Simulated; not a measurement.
Start from BN in the zinc blende structure (space group F-43m, No. 216; a = 3.606 Å).

Levels (PAW): PBEsol (420 eV, spin-orbit coupling left out); r2SCAN (500 eV, no SOC).

Its gap is 4.30 eV with PBEsol and 5.01 eV with r2SCAN.

The change: Ga replaces 66.7 % of the B, ordered in a cell of 6 atoms (starting symmetry Imm2) and fully relaxed.

With PBEsol the gap becomes 2.70 eV.

Q: If the r2SCAN correction stayed the same, what would the r2SCAN gap be, and what does the r2SCAN run give?

A: A rigid correction of +0.71 eV gives 3.41 eV. The r2SCAN run gives 3.18 eV, so the correction itself changes by -0.23 eV.

Single points use the geometry relaxed with PBEsol. These are small ordered cells, not random alloys; other orderings at the same x differ. No phonon test of stability was made. This is not the structure that GaN has at room temperature and ambient pressure.
